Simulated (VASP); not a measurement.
**Ge: energy against volume**

Ge (diamond, Fd-3m, 23.747 Å³/atom and stress up to 0.22 GPa in the relaxed cell, cube axes along x, y and z) under an equal strain ε along all three axes. PBE in VASP (plane waves, PAW), 480 eV, 10×10×10 Γ-centred mesh, Methfessel-Paxton smearing 0.10 eV; ions are relaxed, or left where forces stay under 0.02 eV/Å, within the symmetry of each cell.

Here V stands for volume and E for E less E0.

| volume (Å³/atom) | E less E0 (meV/atom) | pressure (GPa) |
|---|---|---|
| 22.350 | 20.73 | 4.42 |
| 22.694 | 12.14 | 3.28 |
| 23.041 | 5.85 | 2.18 |
| 23.392 | 1.85 | 1.16 |
| 23.747 | 0.00 | 0.22 |
| 24.105 | 0.15 | -0.65 |
| 24.466 | 2.18 | -1.46 |
| 24.831 | 6.01 | -2.21 |
| 25.200 | 11.59 | -2.90 |
| 25.949 | ? | ? |

### Question
Fit E against V with the third-order Birch-Murnaghan form, a cubic in V^(-2/3), and predict the withheld value at V = 25.949.

### Answer
With u = V^(-2/3) - 0.1211, the rows have u = 0.0049322, 0.0036554, 0.0023997, 0.0011611, -0.0000604, -0.0012618, -0.0024435, -0.0036092, -0.0047590. Least squares gives E = 0.036 + 780.2·u + 683170·u² + 1967603·u³. Residuals (row less fit): -0.009, 0.027, -0.020, -0.016, 0.009, 0.015, 0.000, -0.017, 0.007; standard error 0.020 (degrees of freedom: 5). Its minimum lies at u = -0.0005724, so V0 = (0.1205276)^(-3/2) = 23.90. There d²E/du² = 1360000 and d³E/du³ = 1.181e7, so B0 = (4/9) × 23.90^(-7/3) × 1360000 × 0.160218 = 58.8 GPa (the last factor turns the table's units into GPa). At the withheld row, u = -0.0070086, so E = 0.036 + 780.2 × (-0.0070086) + 683170 × (-0.0070086)² + 1967603 × (-0.0070086)³ = 27.448 meV/atom. The calculation gives 27.37 meV/atom, 0.078 meV/atom below the prediction (0.3 % of the range of E in the table). The row lies outside the fitted rows, so this is an extrapolation. From the scatter of the fitted rows alone, a prediction at this place has a standard error of 0.083 meV/atom, so the miss is 0.9 times that.

This level leaves no gap over 0.05 eV at strain -1.50, -1.00, -0.50, 0.00, 0.50, 1.00, 1.50, 2.00, 3.00 %. Other structures, which can take over under pressure, weren't tried. The same form fitted to the pressure column gives B0' = 4.7. Rows are the converged runs of the series near zero and its far end; series whose fitted rows scatter by over a few per cent of the range, as at a crossing or softening among them, aren't shown in this form.
